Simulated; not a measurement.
The reference is SiC in the wurtzite structure (space group P6_3mc, No. 186; a = 3.076 Å, c = 5.048 Å).

Structures relaxed with DFT with PBEsol, PAW potentials and a 420 eV plane-wave cutoff, spin-orbit coupling left out, earlier PAW set.

Base:

Simulated powder pattern, Cu Kα1, λ = 1.54056 Å (kinematic, ideal powder, no thermal factors, no anomalous dispersion; the 8 strongest lines at most, above 2 %, up to 2θ = 90°):

| 2θ (°) | I/Imax (%) | hkl |
|---|---|---|
| 33.62 | 74 | (100) |
| 35.54 | 51 | (002) |
| 38.17 | 100 | (101) |
| 49.72 | 27 | (102) |
| 60.11 | 46 | (110) |
| 65.57 | 47 | (103) |
| 71.82 | 35 | (112) |
| 73.47 | 16 | (201) |

After one change:

Simulated powder pattern, Cu Kα1, λ = 1.54056 Å (kinematic, ideal powder, no thermal factors, no anomalous dispersion; the 8 strongest lines at most, above 2 %, up to 2θ = 90°):

```csv
2θ (°),I/Imax (%)
15.63,86
31.57,31
33.95,58
37.58,100
47.04,46
60.23,31
60.75,18
70.09,20
```

Question: Name the change that was made.
(A) x(Pt) = 0.5, 4 atoms, P3m1
(B) x(Pt) = 0.5, 8 atoms, P3m1
(C) x(Pt) = 0.5, 8 atoms, Pmn2_1
(D) x(Pt) = 0.25, 8 atoms, P3m1

Answer: A, x(Pt) = 0.5, 4 atoms, P3m1. Its volume per atom is 11.38 Å³ against 10.34 Å³, and its space group is P3m1 (No. 156).

Each cell is one ordered arrangement of few atoms, which overstates ordering effects compared with a random alloy. Whether these cells are dynamically stable was not tested. All final runs are without spin polarisation. PtSi3C4 has a high density of states at the Fermi level and may be magnetic at this level.
